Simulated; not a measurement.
System: cubic perovskite BaHfO3. Method: PBE (plane waves, PAW).

Numerical settings: plane-wave cutoff 520 eV, 8×8×8 k mesh, Fermi–Dirac smearing 0.01 eV, scalar-relativistic PAW data made under PBE.

Response to compression and expansion:

```
V (Å³/atom)  P (GPa)  direct gap at Γ (eV)  smallest gap on the k mesh (eV)
-----------  -------  --------------------  -------------------------------
13.991         11.02                 3.787                            3.747
14.288          6.95                 3.782                            3.706
14.586          3.29                 3.773                            3.664
14.884          0.00                 3.760                            3.622
15.181         -2.94                 3.743                            3.579
15.479         -5.59                 3.723                            3.536
15.777         -7.96                 3.700                            3.493
```

The fundamental gap (3.62 eV at the equilibrium volume, with added k points) lies elsewhere than Γ–Γ.

Note: the relaxation could not lower the start's symmetry, so the cell can be a saddle point above a distorted one.

Spin–orbit coupling is not included.
